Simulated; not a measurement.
# Rh with two functionals, uniaxial strain ε_yy = −3.88 %

Take Rh in the fcc (Cu type) structure (space group Fm-3m, No. 225; a = 3.832 Å; relaxed with 0.1 eV smearing) as the base. Axes: x, y, z lie along the cube axes.

(Cell as relaxed with PBE.)

Levels (PAW, earlier PAW set): PBE (420 eV, no spin-orbit coupling); r2SCAN (500 eV, no SOC).

Each level relaxes its own structure.

```csv
base,PBE,r2SCAN
volume per atom,14.07 Å³,13.74 Å³
lattice parameter a,3.832 Å,3.802 Å
band gap,zero,zero
```

Modification: uniaxial strain ε_yy = −3.88 %, all other strain components held at zero, atoms relaxed at fixed cell.

| quantity | PBE | r2SCAN |
|---|---|---|
| energy relative to the base (free energy F) | +29 meV/atom | +31 meV/atom |
| stress (xx, yy, zz, yz, xz, xy; compression positive) | (8.2, 17.8, 8.2, 0.0, 0.0, 0.0) GPa | (9.1, 19.4, 9.1, 0.0, 0.0, 0.0) GPa |
| shortest interatomic distance | 2.658 Å | 2.637 Å |

PBE's energy relative to the base lies 1.9 meV/atom below r2SCAN's; PBE's shortest interatomic distance lies 0.021 Å above r2SCAN's (0.8 %). Neither level is exact; r2SCAN is the comparison here, not a measurement.

Whether these cells are dynamically stable was not tested. The final runs are not spin-polarised.
